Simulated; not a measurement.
Structure of molten silicon (Si64) (periodic cell): The frame is taken from the liquid, at a set temperature of 1900 K (mean kinetic temperature of the stretch 1807 K), run with the CHGNet potential and a short-range wall. The volume is set by the preparation, not predicted. It is a model cell: composition and starting density were chosen by hand, and all elements were melted together. Levels lie close to the Fermi energy in this frame, and no moments were tried. The stretch lasted under a few ps.

```
Si
1.0
   11.12623     0.00000     0.00000
    0.00000    11.12623     0.00000
    0.00000     0.00000    11.12623
Si
64
Direct
  0.34212   0.38911   0.44502
  0.01892   0.67309   0.04934
  0.67044   0.93134   0.06648
  0.49326   0.54915   0.15359
  0.56178   0.23237   0.07200
  0.30626   0.44949   0.17021
  0.90862   0.19550   0.65792
  0.15631   0.84194   0.02962
  0.09932   0.80270   0.45052
  0.90854   0.85966   0.31879
  0.09602   0.36833   0.22241
  0.70094   0.75891   0.41344
  0.21784   0.51032   0.97930
  0.46205   0.12698   0.43223
  0.13936   0.52678   0.58590
  0.43993   0.75995   0.17349
  0.52405   0.38389   0.30547
  0.93841   0.29220   0.40233
  0.75975   0.24421   0.52376
  0.56319   0.89786   0.87415
  0.54440   0.13449   0.74545
  0.72999   0.54086   0.49769
  0.61646   0.68807   0.93921
  0.67196   0.39912   0.77880
  0.87755   0.32869   0.82915
  0.02177   0.43856   0.91235
  0.66473   0.73939   0.17575
  0.00051   0.01517   0.16599
  0.97862   0.51936   0.72937
  0.12879   0.56462   0.20146
  0.65356   0.46983   0.00072
  0.87665   0.80925   0.83548
  0.40145   0.93165   0.73099
  0.78087   0.27177   0.01289
  0.24870   0.02913   0.20361
  0.88380   0.53699   0.25470
  0.49043   0.79809   0.40242
  0.33786   0.31315   0.68928
  0.54460   0.69236   0.70899
  0.31752   0.63389   0.35233
  0.43991   0.95963   0.51063
  0.73597   0.39284   0.30128
  0.85767   0.04564   0.98197
  0.97917   0.96736   0.51996
  0.83668   0.89311   0.64966
  0.47537   0.01816   0.11483
  0.87634   0.52079   0.06568
  0.32529   0.52012   0.68332
  0.17552   0.67560   0.84651
  0.33909   0.23547   0.26876
  0.76295   0.03724   0.77366
  0.23167   0.97857   0.42139
  0.43032   0.08169   0.92070
  0.69406   0.18855   0.31381
  0.21914   0.76398   0.22097
  0.47568   0.49859   0.52647
  0.38159   0.75652   0.59247
  0.03195   0.49532   0.40930
  0.06566   0.82915   0.69969
  0.08908   0.03600   0.97398
  0.53252   0.25864   0.57216
  0.76849   0.61521   0.70883
  0.50596   0.29358   0.89784
  0.91367   0.25614   0.20399
```

The numbers are results of PBE, scalar-relativistic without spin-orbit coupling (plane waves to 420 eV, PAW), not measurements. Sampling: one k-point at (1/4, 1/4, 1/4); Fermi-Dirac width 0.1 eV; no spin polarisation. One k-point is coarse where levels lie close to the Fermi energy, as here: forces can move by some tenths of an eV/Å on a denser mesh.

Question: What static pressure (without the ions' kinetic part) does the frame have on this sampling and cutoff?

Answer: -2.48 GPa

Question: Give the forces on the atoms.

Answer: 
| atom | Fx | Fy | Fz |
|---|---|---|---|
| Si1 | -2.58 | -1.59 | -1.24 |
| Si2 | 0.39 | 0.49 | -0.66 |
| Si3 | 0.56 | -0.19 | -0.14 |
| Si4 | 0.74 | -0.20 | -0.11 |
| Si5 | 1.06 | -0.70 | 2.81 |
| Si6 | 0.29 | -0.81 | -0.39 |
| Si7 | 0.16 | -0.85 | 0.32 |
| Si8 | -0.15 | -0.39 | -0.58 |
| Si9 | 0.42 | -0.52 | -0.02 |
| Si10 | 0.39 | 0.09 | 0.55 |
| Si11 | 0.04 | -1.56 | 0.58 |
| Si12 | 0.78 | -0.67 | -0.51 |
| Si13 | -0.51 | -0.23 | -0.02 |
| Si14 | 0.52 | 3.29 | -3.00 |
| Si15 | -0.28 | 0.41 | -0.11 |
| Si16 | 0.07 | 0.07 | 0.36 |
| Si17 | -0.45 | -0.01 | -0.70 |
| Si18 | 0.29 | 0.58 | 1.08 |
| Si19 | -1.07 | 0.30 | -0.57 |
| Si20 | 0.71 | -0.08 | -0.26 |
| Si21 | 0.90 | -0.87 | 0.18 |
| Si22 | -0.73 | 0.57 | -0.32 |
| Si23 | -0.02 | 0.18 | -0.14 |
| Si24 | 0.37 | 0.48 | 0.25 |
| Si25 | -1.06 | -1.24 | -0.97 |
| Si26 | 1.18 | 0.57 | 1.77 |
| Si27 | 0.13 | -0.14 | 0.20 |
| Si28 | -0.40 | 0.65 | 1.06 |
| Si29 | -0.43 | 0.94 | -0.91 |
| Si30 | -0.15 | 1.38 | -0.01 |
| Si31 | 0.38 | 0.79 | 0.26 |
| Si32 | 0.33 | -0.51 | 0.60 |
| Si33 | 0.10 | 0.42 | 0.42 |
| Si34 | 0.08 | -0.97 | 0.83 |
| Si35 | -0.18 | 0.06 | 0.40 |
| Si36 | -0.18 | 0.80 | 2.96 |
| Si37 | 0.25 | -1.29 | -1.16 |
| Si38 | 0.74 | -0.46 | 0.03 |
| Si39 | 0.81 | -0.27 | 1.02 |
| Si40 | 0.62 | -0.53 | 0.68 |
| Si41 | -1.21 | -2.00 | 1.75 |
| Si42 | 0.39 | 0.77 | 1.01 |
| Si43 | -0.66 | -0.18 | -0.09 |
| Si44 | 0.13 | 0.81 | -0.42 |
| Si45 | -0.54 | -1.01 | -0.97 |
| Si46 | -0.05 | -0.12 | 0.70 |
| Si47 | -1.23 | -0.41 | -3.45 |
| Si48 | 0.25 | 1.78 | 0.58 |
| Si49 | -0.04 | 0.35 | 0.19 |
| Si50 | 0.13 | 0.24 | 0.18 |
| Si51 | -0.86 | 0.85 | 0.57 |
| Si52 | -0.01 | -0.34 | -0.49 |
| Si53 | -0.80 | -0.34 | -0.90 |
| Si54 | -0.30 | -0.81 | 0.53 |
| Si55 | -0.18 | 1.55 | -0.11 |
| Si56 | 3.15 | 1.37 | 1.32 |
| Si57 | -0.76 | -0.82 | 0.12 |
| Si58 | -0.28 | -0.41 | -0.67 |
| Si59 | -0.23 | 0.10 | -0.22 |
| Si60 | 0.08 | -0.06 | -0.39 |
| Si61 | 0.43 | 1.35 | 0.65 |
| Si62 | -0.15 | -0.13 | 0.07 |
| Si63 | -1.04 | 1.06 | -3.04 |
| Si64 | -0.37 | -1.61 | -1.47 |
(forces in eV/Å)
